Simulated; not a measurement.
Structure of amorphous Si20O30C10H20 (periodic cell): The frame is taken from the quench, at a set temperature of 300 K (mean kinetic temperature of the stretch 344 K), run with the CHGNet potential and a short-range wall. O atoms were pushed apart under 1.9 Å during the dynamics, to hinder bonds among them. The volume is set by the preparation, not predicted. It is a model cell: composition and starting density were chosen by hand, and all elements were melted together. Levels lie close to the Fermi energy in this frame, and no moments were tried. The stretch lasted under a few ps.

```
CELL_PARAMETERS angstrom
     10.70471     0.00000     0.00000
      0.00000    10.70471     0.00000
      0.00000     0.00000    10.70471
ATOMIC_POSITIONS crystal
  Si 0.68188 0.10243 0.56944
  Si 0.72974 0.40795 0.18936
  Si 0.83933 0.75994 0.87887
  Si 0.14401 0.36810 0.36741
  Si 0.87119 0.38498 0.36225
  Si 0.21843 0.34327 0.74920
  Si 0.04809 0.51736 0.19168
  Si 0.99938 0.04383 0.71481
  Si 0.95515 0.16382 0.94881
  Si 0.26953 0.44264 0.02555
  Si 0.19064 0.99386 0.53867
  Si 0.09349 0.81190 0.94774
  Si 0.27152 0.72925 0.06562
  Si 0.48683 0.02542 0.11734
  Si 0.58748 0.73542 0.29209
  Si 0.44982 0.95092 0.58647
  Si 0.52233 0.30071 0.99673
  Si 0.30164 0.13916 0.31462
  Si 0.50193 0.42821 0.74332
  Si 0.80953 0.94015 0.65502
  O  0.53214 0.08094 0.60571
  O  0.71165 0.68973 0.40476
  O  0.37553 0.07340 0.20258
  O  0.53420 0.55563 0.81472
  O  0.60704 0.00286 0.21512
  O  0.99332 0.75158 0.85521
  O  0.52723 0.14313 0.01761
  O  0.75028 0.25528 0.62773
  O  0.02705 0.66362 0.14061
  O  0.60667 0.40319 0.62301
  O  0.31398 0.98316 0.63892
  O  0.31683 0.58642 0.07174
  O  0.81477 0.16689 0.20142
  O  0.23307 0.43943 0.87684
  O  0.51912 0.31489 0.84215
  O  0.94796 0.16381 0.78795
  O  0.65030 0.37199 0.04891
  O  0.41229 0.21175 0.40699
  O  0.39020 0.34993 0.05611
  O  0.14965 0.51784 0.30731
  O  0.77899 0.41928 0.50486
  O  0.80958 0.81149 0.54877
  O  0.39465 0.80512 0.12065
  O  0.23575 0.02803 0.40094
  O  0.82485 0.99705 0.37164
  O  0.77428 0.86234 0.78389
  O  0.24861 0.78636 0.92279
  O  0.12015 0.43058 0.08213
  O  0.00214 0.34256 0.43655
  O  0.08540 0.09394 0.60253
  C  0.10263 0.76924 0.11702
  C  0.87801 0.49665 0.23933
  C  0.74538 0.90366 0.35191
  C  0.64603 0.88991 0.26185
  C  0.17006 0.23489 0.27350
  C  0.48269 0.86767 0.04971
  C  0.75865 0.79665 0.43969
  C  0.35599 0.40575 0.65221
  C  0.79702 0.26555 0.25406
  C  0.71006 0.36084 0.58099
  H  0.07712 0.95642 0.93649
  H  0.81918 0.77083 0.01763
  H  0.32657 0.49921 0.61149
  H  0.81275 0.05576 0.29265
  H  0.46085 0.15693 0.45667
  H  0.57494 0.63692 0.19035
  H  0.37048 0.34034 0.56244
  H  0.48394 0.62793 0.82258
  H  0.47513 0.84482 0.94664
  H  0.48753 0.83926 0.66998
  H  0.78647 0.64319 0.83499
  H  0.13273 0.87455 0.53767
  H  0.62833 0.43499 0.28358
  H  0.47257 0.72924 0.37539
  H  0.13148 0.23226 0.17338
  H  0.09608 0.84065 0.19109
  H  0.24615 0.22010 0.79409
  H  0.01766 0.28520 0.95797
  H  0.84124 0.58964 0.27570
  H  0.57629 0.83200 0.05542
```

Calculation: PBE, scalar-relativistic without spin-orbit coupling (plane waves to 420 eV, PAW). Sampling: the zone centre alone; Fermi-Dirac width 0.02 eV; no spin polarisation. One k-point is coarse where levels lie close to the Fermi energy, as here: forces can move by some tenths of an eV/Å on a denser mesh.

What static pressure (without the ions' kinetic part) does the frame have on this sampling and cutoff?

0.68 GPa

Predict the force on each atom.


| atom | Fx | Fy | Fz |
|---|---|---|---|
| Si1 | -0.13 | 1.22 | -1.37 |
| Si2 | -2.55 | -0.71 | -3.04 |
| Si3 | -0.09 | -0.73 | -0.31 |
| Si4 | -0.02 | -0.78 | 1.06 |
| Si5 | 1.39 | -3.45 | 5.03 |
| Si6 | 0.25 | 2.13 | -0.84 |
| Si7 | 0.67 | 1.75 | -1.78 |
| Si8 | -0.26 | -1.52 | -0.37 |
| Si9 | -0.77 | -1.16 | -0.22 |
| Si10 | -1.21 | 0.80 | -0.30 |
| Si11 | 0.56 | 0.78 | 1.38 |
| Si12 | 1.33 | 3.25 | -0.01 |
| Si13 | 0.71 | 0.64 | 0.38 |
| Si14 | 1.51 | 2.50 | -1.50 |
| Si15 | -1.25 | -1.77 | 0.54 |
| Si16 | 1.40 | -1.76 | -0.71 |
| Si17 | 0.67 | -1.65 | -0.43 |
| Si18 | -0.67 | 1.88 | 1.77 |
| Si19 | -0.92 | -1.37 | -1.42 |
| Si20 | 0.67 | -0.52 | 0.50 |
| O21 | 0.57 | 0.47 | 1.20 |
| O22 | -1.18 | 0.18 | -0.56 |
| O23 | -0.32 | -1.00 | -0.98 |
| O24 | 1.01 | 0.05 | 0.35 |
| O25 | 0.48 | -1.06 | 0.23 |
| O26 | -0.80 | -0.66 | -0.34 |
| O27 | -0.23 | 0.20 | 1.00 |
| O28 | -0.67 | -1.10 | -0.48 |
| O29 | -0.51 | -0.79 | 0.53 |
| O30 | -0.34 | 1.38 | -0.33 |
| O31 | -3.08 | 0.72 | -0.17 |
| O32 | -0.30 | -1.85 | -0.47 |
| O33 | 0.25 | -2.88 | -0.31 |
| O34 | 0.62 | -0.25 | 0.26 |
| O35 | 0.46 | -0.19 | 1.11 |
| O36 | -0.21 | 1.01 | 1.38 |
| O37 | 0.15 | 0.53 | 1.15 |
| O38 | -1.91 | 0.41 | -1.77 |
| O39 | -0.85 | 0.69 | 0.14 |
| O40 | -1.08 | -0.94 | 0.68 |
| O41 | 0.07 | 1.14 | -1.87 |
| O42 | 0.22 | -0.21 | 0.25 |
| O43 | -0.72 | -1.08 | 1.51 |
| O44 | 0.43 | -0.51 | -0.06 |
| O45 | -0.60 | 0.31 | -1.64 |
| O46 | -0.10 | 0.36 | 0.40 |
| O47 | -1.06 | -0.55 | -0.29 |
| O48 | 0.40 | 0.56 | 0.64 |
| O49 | -0.31 | 1.64 | -0.97 |
| O50 | 1.63 | -0.25 | -1.47 |
| C51 | 1.09 | -1.00 | 0.08 |
| C52 | -1.26 | 1.69 | -0.35 |
| C53 | -0.36 | -1.90 | 0.03 |
| C54 | 2.26 | 2.50 | 1.73 |
| C55 | 0.61 | -0.02 | -1.47 |
| C56 | -0.36 | 0.30 | -3.23 |
| C57 | -0.27 | 2.04 | -1.07 |
| C58 | -0.15 | 0.00 | -1.66 |
| C59 | -0.06 | 2.20 | 0.51 |
| C60 | 1.21 | -1.55 | 1.90 |
| H61 | 0.10 | -0.60 | -0.02 |
| H62 | -0.12 | 0.54 | -0.34 |
| H63 | 0.16 | -0.90 | 0.42 |
| H64 | 0.75 | 0.22 | 1.01 |
| H65 | 0.72 | -0.80 | 0.76 |
| H66 | 0.47 | 0.43 | 0.42 |
| H67 | -0.18 | 1.24 | 1.86 |
| H68 | -0.69 | 0.77 | -0.24 |
| H69 | -0.70 | 0.99 | 0.51 |
| H70 | 0.27 | 0.48 | 0.14 |
| H71 | -0.15 | -0.66 | -0.03 |
| H72 | -0.57 | -1.14 | -0.12 |
| H73 | 0.30 | 0.46 | -0.17 |
| H74 | 0.45 | 0.10 | -0.11 |
| H75 | 0.85 | 0.24 | 1.40 |
| H76 | -0.14 | 0.02 | -0.28 |
| H77 | 0.28 | -1.30 | 0.49 |
| H78 | 0.36 | 1.02 | 0.00 |
| H79 | 0.85 | -0.60 | -0.59 |
| H80 | 0.99 | -0.62 | 0.95 |
(forces in eV/Å)
